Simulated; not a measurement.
Amorphous cells of Ga, In, O, Zn (some with H): the gap between the highest filled and lowest empty level at the zone centre, by PBE and by a single point of r2SCAN on the same geometry (PBE, scalar-relativistic without spin-orbit coupling (plane waves to 420 eV, PAW); r2SCAN at 500 eV). The networks come from melt-quench runs on the CHGNet potential or by ab initio MD at compositions and starting densities chosen by hand, with anions pushed apart in the CHGNet dynamics, and DFT then relaxed them. The cells are small and were quenched far faster than real films, so single cells scatter. Defect or tail levels can set these gaps: A has one O more than charge balance asks for, and F has four H added to a balanced oxide, whose electrons may fill levels above the oxide's valence band. The rows are the first to finish with both values and no moments.

```json
[
 {"cell": "A (In12Ga12Zn12O49, 5.58 g/cm3)", "PBE gap x (eV)": "0.56", "r2SCAN gap y (eV)": "1.01"},
 {"cell": "B (In18Ga18Zn18O72, 5.79 g/cm3)", "PBE gap x (eV)": "0.69", "r2SCAN gap y (eV)": "1.13"},
 {"cell": "C (In10Ga10Zn10O40, 5.48 g/cm3)", "PBE gap x (eV)": "0.74", "r2SCAN gap y (eV)": "1.12"},
 {"cell": "D (In12Ga12Zn12O48, 5.74 g/cm3)", "PBE gap x (eV)": "0.76", "r2SCAN gap y (eV)": "1.20"},
 {"cell": "E (In15Ga15Zn15O60, 5.74 g/cm3)", "PBE gap x (eV)": "0.77", "r2SCAN gap y (eV)": "withheld"},
 {"cell": "F (In18Ga18Zn18O72H4, 5.54 g/cm3)", "PBE gap x (eV)": "1.19", "r2SCAN gap y (eV)": "1.35"}
]
```

Fit a straight line through the 5 full rows and predict the withheld value for E (In15Ga15Zn15O60, 5.74 g/cm3).

Means: x = 0.788, y = 1.162. Slope = Σ(Δx Δy) / Σ(Δx²) = 0.1143 / 0.2263 = 0.505; the r.m.s. residual is 0.031. Prediction: 1.162 + 0.505 × (0.77 − 0.788) = 1.15. The run gave 1.24, 0.09 above the line. Most of the slope comes from F, whose gap may be of another kind than those of the H-free cells, so the line is no general rule for the oxide.
